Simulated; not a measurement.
For Bi₂TeSe₂ (R-3m, No. 166, 5 atoms in the cell; start mp-31406), PBEsol (PAW) gives:

| Item | Result |
|---|---|
| lattice constant a | 4.221 Å |
| lattice parameter c | 29.061 Å |

Task: What does PBE-D3(BJ) (PAW) give for the same quantities?

Result: 
- lattice constant a: 4.234 Å (grows by 0.3 %)
- lattice parameter c: 28.926 Å (shrinks by 0.5 %)

Changes are worked out from the printed values.

Unless a cell is named, each level is at its own relaxed cell (PBEsol 29.89, PBE-D3(BJ) 29.93 Å³/atom).

Levels without +SOC leave out spin–orbit coupling, which shifts energies and cells of such heavy elements.

Caveats: the relaxation could not lower the start's symmetry, so the cell can be a saddle point above a distorted one (PBEsol, PBE-D3(BJ)). The program's density-functional and Hartree–Fock values are scalar-relativistic unless marked +SOC, with PAW data made under PBE.

A start named mp-… is a Materials Project structure, which need not be a measured phase.
